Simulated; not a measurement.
## Ti on the 1x1 (0001) surface of hcp Co, ferromagnetic, one in a 2x2 cell, started at the site 'hollow Co-Co-Co over Co at depth 2.0 Å'

Method: PBE (plane waves to 420 eV, PAW).

Set-up: 17 atoms, 6.0 Å thick at the start under the adsorbate (thin: gaps and levels are the slab's own); mesh 7x7x1; 0.1 eV smearing; dipole correction on; 8 atoms held, the rest relaxed; start symmetry kept, larger cells not searched; spin-polarised, no spin-orbit, no U, no dispersion correction. At the end it is bonded to 3 Co, with its moment opposite to theirs. In PBE it is, or lies within 0.03 eV of, the lowest of the starts that converged.

```
Item                                                                                                                       Value
--------------------------------------------------------------------------------------  ----------------------------------------
adsorption energy against an atom of hcp Ti                                                                             0.075 eV
work function of the top face                                                                                            2.50 eV
change of the work function                                                                                             -2.48 eV
change of the step from the bottom to the top vacuum level, against the clean slab                                      -2.47 eV
energy released by relaxation                                                                                            1.95 eV
height of the binding atom over the mean of the host atoms within 0.3 Å of the top one                                   1.621 Å
magnetic moment of the cell                                                                                             24.06 μB
nearest host atoms of the binding atom                                                  Co at 2.23 Å, Co at 2.23 Å, Co at 2.23 Å
largest move of a host atom                                                                                               0.11 Å
cost                                                                                                very roughly 25 core-minutes
```

A negative adsorption energy means that the adsorbate is more stable on the surface than in its reference.
